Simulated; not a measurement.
# A computed series for Al2O3: pressure series

Base system: Al2O3 in the corundum structure (space group R-3c, No. 167; a = 4.774 Å, c = 13.015 Å (hexagonal axes)).

Cell and atoms are relaxed at each pressure.

Method: Kohn–Sham DFT with the PBEsol functional, run with PAW and 420 eV plane waves, without spin-orbit coupling.

| pressure (GPa) | volume per atom (Å³/atom) |
|---|---|
| -2 | 8.634 |
| -1 | ? |
| 0 | 8.562 |
| 0.9 | 8.530 |
| 2.1 | 8.489 |
| 9 | 8.270 |
| 15 | 8.100 |
| 22.5 | 7.908 |
| 30 | 7.736 |

### Question
Fit the third-order Birch–Murnaghan form P(V) = (3B₀/2)[(V₀/V)^(7/3) − (V₀/V)^(5/3)]·[1 + (3/4)(B₀′ − 4)((V₀/V)^(2/3) − 1)] (squares taken in P) to the rows shown and predict the withheld row.

### Answer
Least squares on the printed values gives V₀ = 8.562 Å³/atom, B₀ = 243 GPa, B₀′ = 3.9; this predicts 8.597 Å³/atom, and the run gives 8.598 Å³/atom, in agreement.

Load acts through the strain it causes; cell and atoms are relaxed under it. No phonon test of stability was made. No other phases were tried under pressure.
